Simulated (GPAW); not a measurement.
Worked example: self-consistent single point of AlAs (F-43m, 2 atoms in the cell) in GPAW.

Computed with PBEsol, GPAW PAW datasets PBEsol (made by gpaw-setup) (plane waves; GPAW 25.7.0).

```
AlAs
1.0
    0.00000     2.82712     2.82712
    2.82712     0.00000     2.82712
    2.82712     2.82712     0.00000
Al As
1 1
Cartesian
  0.00000   0.00000   0.00000
  4.24067   4.24067   4.24067
```

Reference input (self-consistent single point, DFT PBE, plane waves, GPAW PAW datasets PBE (gpaw-data 1.0.1)): mode = pw; ecut = 600 eV; xc = PBE; kpts = 10 10 10; mesh shift (steps) = 0 0 0; occupations.name = fermi-dirac; occupations.width = 0 eV; nbands = -4; convergence.bands = -2; symmetry.symmorphic = false; symmetry.tolerance = 0.0005; maxiter = 100. This run's input differs from it in these lines:

```diff
@@ -13,3 +13,3 @@
 calc = GPAW(mode={'name': 'pw', 'ecut': 600},
-            xc='PBE',
+            xc='PBEsol',
             kpts={'size': (10, 10, 10), 'gamma': True},
```

Its files differ too (potentials: GPAW PAW datasets PBEsol (made by gpaw-setup)).

Output, abridged:

```
     iter     time        total  log10-change:
                         energy   eigst   dens
iter:   1 --:--:--   -10.202159   +0.39
iter:   2 --:--:--   -10.178208   -0.93  -0.82
iter:   3 --:--:--   -10.050475   -1.41  -0.84
iter:   4 --:--:--   -10.050694   -2.44  -1.27
iter:   5 --:--:--   -10.053169c  -2.44  -1.34
iter:   6 --:--:--   -10.047120   -3.18  -1.67
iter:   7 --:--:--   -10.047171   -4.18  -2.22
iter:   8 --:--:--   -10.046672c  -4.21  -2.21
iter:   9 --:--:--   -10.046675c  -5.58  -3.33
iter:  10 --:--:--   -10.046675c  -6.74  -3.44
iter:  11 --:--:--   -10.046677c  -6.31  -3.47
iter:  12 --:--:--   -10.046675c  -6.52  -3.46
iter:  13 --:--:--   -10.046675c  -8.40c -4.26c
Converged after 13 iterations.

Dipole moment: (3.291813, 3.291813, 3.291813) |e|*Ang

Energy contributions relative to reference atoms: (reference = -68049.570806)

Kinetic:        +19.434559
Potential:      -17.321969
External:        +0.000000
XC:             -12.141664
Entropy (-ST):   +0.000000
Local:           -0.017600
SIC:             +0.000000
--------------------------
Free energy:    -10.046675
Extrapolated:   -10.046675

Showing only first 2 kpts
 Kpt  Band  Eigenvalues  Occupancy
  0     2      4.24689    2.00000
  0     3      4.24689    2.00000
  0     4      6.24988    0.00000
  0     5      8.51979    0.00000

  1     2      3.90069    2.00000
  1     3      3.90069    2.00000
  1     4      7.32189    0.00000
  1     5      8.05984    0.00000

Fermi level: 4.90396

Gap: 1.314 eV
Transition (v -> c):
   [... lines left out ...]
Direct/indirect transitions are different
Direct gap: 2.003 eV
Transition at: (s=0, k=0, n=3, [0.00, 0.00, 0.00])
Energy (eV): -10.046675

Forces in eV/Ang:
  0 Al    0.00000   -0.00000   -0.00000
  1 As    0.00000   -0.00000   -0.00000

Stress tensor:
    -0.006991     0.000000     0.000000
     0.000000    -0.006991    -0.000000
     0.000000    -0.000000    -0.006991
Stress (GPa, Voigt): [-1.1201 -1.1201 -1.1201 -0.      0.      0.    ]
```

The run converged in 13 iterations. GPAW prints stress with tension positive. Against the reference run the pressure goes from 3.19 to 1.12 GPa and the gap on the mesh goes from 1.427 to 1.314 eV.

The starting cell comes from a database of computed structures (which also holds hypothetical and non-ambient phases and stackings), without a prior relaxation at this level. Its lattice was rescaled by a random factor within 2.5 % of one.
